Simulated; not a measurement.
Input and output of a dielectric-response calculation for InSe (P6_3/mmc, 8 atoms in the cell).

Method: PBE (plane waves, PAW).

```
CELL_PARAMETERS angstrom
      4.06194     0.00000     0.00000
     -2.03097     3.51774     0.00000
      0.00000     0.00000    17.51558
ATOMIC_POSITIONS crystal
  In 0.33333 0.66667 0.33030
  In 0.66667 0.33333 0.66970
  In 0.66667 0.33333 0.83030
  In 0.33333 0.66667 0.16970
  Se 0.33333 0.66667 0.59732
  Se 0.66667 0.33333 0.40268
  Se 0.66667 0.33333 0.09732
  Se 0.33333 0.66667 0.90268
```

Reference input (self-consistent single point, DFT, PBE, plane waves, default PAW files): basis.ecutwfc = 420 eV; kpoints.mp_grid.grid = 6 6 1; hamiltonian.xc = pbe; hamiltonian.pseudopotentials = {kind: paw} (the program's default PAW files); scf.occupations.method = fermi_dirac; scf.occupations.width = 0.01 eV. This run's input differs from it in these lines:

Input:
```diff
@@ -16,3 +16,3 @@
 basis:
-  ecutwfc: 420.0
+  ecutwfc: 335.0
 kpoints:
@@ -26,8 +26,4 @@
   occupations:
-    method: fermi_dirac
-    width: 0.01
-output:
-  forces: true
-  eigenvalues: true
-  stress: true
+    method: fixed
+dielectric: {}
```

Output, abridged:

```
SCF iter   1: F=—  HF=-44271.811308 eV  |F-HF|=—  |Δ(HF+E_count)|=         —  Δρ=1.53e-3  dr2=1.06e-2  ethr=1.77e-3  ⟨swp⟩=4.4  Hψ=2844  notcnv=0  defer=128
all-band conjugate gradients solve this SCF's bands
preconditioner: auto → Resta (q_TF=auto, 2.400 Å⁻¹)
SCF iter   2: F=—  HF=-44271.805614 eV  |F-HF|=—  |Δ(HF+E_count)|=   5.69e-3  Δρ=7.54e-4  dr2=1.13e-3  ethr=9.13e-6  ⟨swp⟩=2.0  Hψ=1573  notcnv=0  defer=130
   [... lines left out ...]
SCF iter   6: F=—  HF=-44271.806202 eV  |F-HF|=—  |Δ(HF+E_count)|=   9.38e-5  Δρ=6.35e-6  dr2=1.40e-7  ethr=1.02e-9  ⟨swp⟩=2.0  Hψ=1564  notcnv=0  defer=100
SCF iter   7: F=—  HF=-44271.806202 eV  |F-HF|=—  |Δ(HF+E_count)|=   1.91e-7  Δρ=1.89e-6  dr2=7.65e-9  ethr=1.20e-10  ⟨swp⟩=2.0  Hψ=1561  notcnv=0  defer=100
SCF iter   8: F=—  HF=-44271.806202 eV  |F-HF|=—  |Δ(HF+E_count)|=   1.29e-8  Δρ=7.12e-7  dr2=1.01e-9  ethr=6.59e-12  ⟨swp⟩=2.0  Hψ=1304  notcnv=0  defer=100
SCF iter   9: F=-44271.806202 eV  HF=-44271.806202 eV  |F-HF|=1.60e-10  |Δ(HF+E_count)|=  1.60e-10  Δρ=1.25e-7  dr2=4.92e-11  ethr=1.00e-12  ⟨swp⟩=7.8  Hψ=3985  notcnv=0
SCF 1 converged in 9 iterations: F = -44271.806202 eV  dr2 = 4.92e-11
DFPT response loops at Γ: preconditioner auto → Resta (q_TF=auto, 2.400 Å⁻¹)  ε∞=11.0 (no band partly filled) …
── the response to a field inside a basis, on 14×14×4 k-points: an SCF that follows is theirs, and a resumed run solves both again ──
Crystal: 8 atoms, lattice volume = 250.278 Å³
Bands: 59, of which v1, the nominal top of the filled ones, is band 58 counted from 1 (57 counted from 0)
k-points: 112 of 784 (irreducible under 8 space group operations)
Initial density: handed on by an earlier stage of this run
Initial wavefunctions: pseudopotential atomic-orbital guess (no wavefunctions were taken with the density)
   [... lines left out ...]
WARN: field response: inside a basis, on 14×14×4 points, no mesh in reach settles it …
Free energy (F): -44271.806202 eV
Fermi energy:    6.326984 eV
   [... lines left out ...]
         0.00000    0.00000   -0.98183
    site 7:
        -2.42106    0.00000    0.00000
         0.00000   -2.42106    0.00000
         0.00000    0.00000   -0.98183
  Z* charge neutrality: 5.786e-2 e pre-enforcement
  solved inside a basis spanned on kpoints, on 14×14×4 k-points, which do not settle them: ε∞ is read to err by 1.1e2, Z* by 3.8e1 e (field_mesh …
```

The run took 15 SCF iterations over two cycles: the ground state converged in 9, and the rest belong to the field response on its own k-points. ε∞ and the Born charges below were solved on that 14×14×4 mesh, not on the input's 6×6×1, and the program reports them as not settled with respect to k-points, so they are provisional. 

Summary of the result:
```
Quantity                                                                                                                                                      Result
----------------------------------------------------------------------------------------  --------------------------------------------------------------------------
Free energy E − TS (on the zero of these files)                                                                                                       -44271.8062 eV
Top of the valence band (on the code's own zero)                                                                                                             6.33 eV
Gap on the k-point mesh                                                                                                                                      0.49 eV
ε∞ at this k-point mesh, which may be far from converged in small-gap cells (xx, yy, zz)                                                            7.79, 7.79, 6.88
Born charges at this mesh (mean of the diagonal, e)                                       In 1.94, In 1.94, In 1.94, In 1.94, Se -1.94, Se -1.94, Se -1.94, Se -1.94
```

The starting cell comes from a database of computed structures (which also holds hypothetical and non-ambient phases and stackings), without a prior relaxation at this level. Its lattice was rescaled by up to half a per cent. The cutoff lies below the one recommended for these files.

Cost on one core of a shared machine: roughly 3 min.
